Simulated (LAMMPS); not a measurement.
Symmetric tilt boundaries about [001] in W (bcc) at 0 K, each the lowest of many starting structures.

Computed with classical force field (static), pair style meam, file WL.meam; code LAMMPS.

```
rotation (°)     energy   Σ  excess volume  plane
------------  ---------  --  -------------  -----
22.6          2.18 J/m²  13         0.33 Å  (510)
28.1          2.39 J/m²  17         0.35 Å  (410)
36.9          2.16 J/m²   5         0.34 Å  (310)
53.1          2.43 J/m²   5         0.34 Å  (210)
67.4          2.34 J/m²  13         0.26 Å  (320)
73.7          2.05 J/m²  25         0.21 Å  (430)
```
